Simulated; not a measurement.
Levels about the gap of amorphous Sn18O36 (54 atoms in a cell of 754 Å³, 5.97 g/cm³; zone centre alone, so wide bands show as single levels with stretches between that a denser mesh fills), at the geometry that PBE relaxed, where it gives -1.3 GPa on a denser mesh. The participation number counts the atoms over which a state spreads; weights are charges in smoothed Voronoi cells. The levels come from a single point, so bond lengths are those of that geometry. Method of the levels: PBE, scalar-relativistic without spin-orbit coupling. Sampling: the zone centre alone; Fermi-Dirac width 0.02 eV; no spin polarisation. At PBE the levels at the filled edge of the gap are localised (band-tail or defect states).

It comes from a melt-quench run on a machine-learned potential (CHGNet), relaxed afterwards by DFT. O atoms were pushed apart under 1.9 Å during the dynamics, to hinder bonds among them. It is the lowest in DFT energy of 2 quenches. It is a model cell: composition and starting density were chosen by hand, and all elements were melted together. No dispersion term was used. Its density started from a set value of 5.97 and ended at 5.97 g/cm³. Cooling (nominally 340 K/ps over its main leg) ran many orders faster than in experiment, which tends to leave more defects and strain. A cell of this size samples the disorder only roughly. The volume was held where the preparation left it, at a PBE pressure of -1.3 GPa (tension). Stress components on the final sampling reach 3.6 GPa. On a 2×2×2 Γ-centred mesh force components of up to 0.24 eV/Å stay, since the relaxation ran on the zone centre alone.

```csv
"E - E(highest filled), eV",filling,participation number,largest on,weight O,weight Sn
-0.47,filled,14.7,"O, 2 neighbours",0.97,0.03
-0.41,filled,10.8,"O, 2 neighbours",0.97,0.03
-0.39,filled,14.5,"O, 2 neighbours",0.97,0.03
-0.32,filled,15.5,"O, 2 neighbours",0.97,0.03
-0.27,filled,13.6,"O, 2 neighbours",0.97,0.03
-0.22,filled,14.7,"O, 2 neighbours",0.96,0.04
0.00,filled,4.3,"O, 2 neighbours",0.97,0.03
0.34,empty,42.5,"O, 2 neighbours",0.65,0.35
2.83,empty,27.2,"Sn, 5 neighbours",0.59,0.41
2.96,empty,30.4,"Sn, 6 neighbours",0.61,0.39
3.06,empty,33.6,"Sn, 6 neighbours",0.61,0.39
3.39,empty,31.1,"Sn, 6 neighbours",0.63,0.37
3.51,empty,29.4,"Sn, 5 neighbours",0.61,0.39
3.63,empty,27.6,"Sn, 5 neighbours",0.60,0.40
```

Most localised among these is the filled level at +0.00 eV, on a O atom, which has 2 neighbours (Sn 1.96 Å, Sn 1.99 Å).
